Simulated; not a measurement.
Base system: Li2S in the anti-fluorite structure (space group Fm-3m, No. 225; a = 5.7057 Å). Axes: x, y, z lie along the cube axes.

Structures relaxed with PBE, without spin-orbit coupling.

Base:

Simulated powder pattern, Co Kα, λ = 1.79026 Å (kinematic, ideal powder, no thermal factors, no anomalous dispersion; the 8 strongest lines at most, above 2 %, up to 2θ = 90°):

```json
[
 {"2θ (°)": "31.53", "I/Imax (%)": "100", "hkl": "(111)"},
 {"2θ (°)": "36.57", "I/Imax (%)": "23", "hkl": "(200)"},
 {"2θ (°)": "52.69", "I/Imax (%)": "53", "hkl": "(220)"},
 {"2θ (°)": "62.71", "I/Imax (%)": "35", "hkl": "(311)"},
 {"2θ (°)": "65.84", "I/Imax (%)": "4.4", "hkl": "(222)"},
 {"2θ (°)": "77.74", "I/Imax (%)": "8.3", "hkl": "(400)"},
 {"2θ (°)": "86.29", "I/Imax (%)": "15", "hkl": "(331)"},
 {"2θ (°)": "89.11", "I/Imax (%)": "6.4", "hkl": "(420)"}
]
```

Now apply this change: biaxial strain −2.50 %, plane normal [111], relaxed out of plane (Cartesian); in-plane vectors clamped, the third vector and the atoms free.

**Question.** Predict the new powder pattern.

**Answer.** 
Simulated powder pattern, Co Kα, λ = 1.79026 Å (kinematic, ideal powder, no thermal factors, no anomalous dispersion; the 8 strongest lines at most, above 2 %, up to 2θ = 90°):

| 2θ (°) | d (Å) | I/Imax (%) | hkl |
|---|---|---|---|
| 31.18 | 3.331 | 36 | (111) |
| 32.24 | 3.224 | 100 | (1 1 -1) |
| 37.09 | 2.815 | 31 | (200) |
| 52.76 | 2.015 | 38 | (220) |
| 54.14 | 1.967 | 35 | (2 0 -2) |
| 62.56 | 1.724 | 13 | (311) |
| 63.81 | 1.694 | 23 | (3 1 -1) |
| 64.43 | 1.679 | 11 | (1 1 -3) |

The indices refer to the base's conventional cell; one index is shown for lines that coincide. The space group is now R-3m (No. 166).

Whether these cells are dynamically stable was not tested.
